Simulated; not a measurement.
**PbSe: response to strain**

The parent structure is PbSe in the rock salt structure (space group Fm-3m, No. 225; a = 6.2178 Å). Axes: x, y, z lie along the cube axes.

Strains are applied to the cell and any free atomic positions relax.

The values are results of plane-wave PAW DFT at the PBE level (unnamed code 420 eV), no spin-orbit coupling, not measurements.

Candidates:
(a) tensor shear ε_xy = +1.71 %
(b) tensor shear ε_xy = +2.00 %
(c) tensor shear ε_xy = +0.86 %

Before the change:

| Item | Result |
|---|---|
| Band gap | 0.43 eV |

Q: Order them by band gap, highest first.

A: (c) tensor shear ε_xy = +0.86 % (0.36 eV), (a) tensor shear ε_xy = +1.71 % (0.28 eV), (b) tensor shear ε_xy = +2.00 % (0.25 eV)

With Pb present, leaving out spin-orbit coupling can change the band edges. Stability against distortions was not tested. The zero or small gap of PbSe under tensor shear ε_xy = +1.71 % and PbSe under tensor shear ε_xy = +2.00 % can change with the level of theory.
